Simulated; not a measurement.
Consider a 32-atom cell of (Ga,In)P started in the zinc blende structure, site fractions Ga 0.125, In 0.875, short-range order -0.05 in the first shell of the mixed sites (0 is random, a negative value favours unlike neighbours), space group Fmm2 at the end, an ordered arrangement that its symmetry holds. Its start:

```yaml
crystal:
  lattice:
    - [-5.89509, 5.89501, 5.89509]
    - [5.89529, -5.89501, 5.89529]
    - [5.89509, 5.89501, -5.89509]
  atoms:
    - { symbol: In, position: [0.99305, 0.24764, 0.74305] }
    - { symbol: In, position: [0.99909, 0.49430, 0.49898] }
    - { symbol: In, position: [0.00099, 0.75574, 0.25480] }
    - { symbol: In, position: [0.25101, 0.00000, 0.74509] }
    - { symbol: In, position: [0.99509, 0.00000, 0.00101] }
    - { symbol: In, position: [0.24525, 0.24426, 0.49906] }
    - { symbol: In, position: [0.25469, 0.50570, 0.25480] }
    - { symbol: In, position: [0.50480, 0.75574, 0.75099] }
    - { symbol: In, position: [0.25991, 0.75887, 0.00991] }
    - { symbol: Ga, position: [0.50083, 0.00000, 0.49627] }
    - { symbol: In, position: [0.50104, 0.24113, 0.25104] }
    - { symbol: In, position: [0.74898, 0.49430, 0.74909] }
    - { symbol: In, position: [0.50480, 0.50570, 0.00469] }
    - { symbol: In, position: [0.74541, 0.75236, 0.49541] }
    - { symbol: Ga, position: [0.74627, 0.00000, 0.25083] }
    - { symbol: In, position: [0.74906, 0.24426, 0.99525] }
    - { symbol: P, position: [0.24818, 0.49911, 0.99818] }
    - { symbol: P, position: [0.25060, 0.74953, 0.75091] }
    - { symbol: P, position: [0.26491, 0.00000, 0.49845] }
    - { symbol: P, position: [0.50107, 0.25047, 0.00139] }
    - { symbol: P, position: [0.25139, 0.25047, 0.25107] }
    - { symbol: P, position: [0.49844, 0.50000, 0.74844] }
    - { symbol: P, position: [0.50102, 0.76551, 0.50142] }
    - { symbol: P, position: [0.74845, 0.00000, 0.01491] }
    - { symbol: P, position: [0.51484, 0.00000, 0.26484] }
    - { symbol: P, position: [0.73551, 0.23449, 0.73591] }
    - { symbol: P, position: [0.74907, 0.50089, 0.49907] }
    - { symbol: P, position: [0.00091, 0.74953, 0.00060] }
    - { symbol: P, position: [0.75142, 0.76551, 0.25102] }
    - { symbol: P, position: [0.99958, 0.00000, 0.74958] }
    - { symbol: P, position: [0.98591, 0.23449, 0.48551] }
    - { symbol: P, position: [0.99844, 0.50000, 0.24844] }
```

The mixing enthalpy is taken against the end members in the zinc blende type, relaxed in the same cell and mesh.

Method: PBE (plane waves to 420 eV, PAW). No spin–orbit coupling; PBE gaps are too small against experiment. Its k-point mesh 3×3×3, Fermi–Dirac width 0.01 eV.

```tsv
end member	weight	volume per atom (Å³)	PBE gap (eV)
GaP	0.125	20.88	1.57
InP	0.875	26.46	0.44
```

**Question.** Predict the alloy's volume, bond lengths, mixing enthalpy and gap.

**Answer.** The volume per atom comes out as 25.69 Å³ and the In–P bonds comes out as 2.576 Å on average, from 2.559 to 2.598 (56). The Ga–P bonds comes out as 2.422 Å on average, from 2.413 to 2.435 (8), the mixing enthalpy per site of the mixed sublattice is 15 meV and the departure of the mean lattice parameter from Vegard's line is under 0.15 %, inside the noise of the relaxations. The PBE gap over the mesh and listed points off it is 0.52 eV.
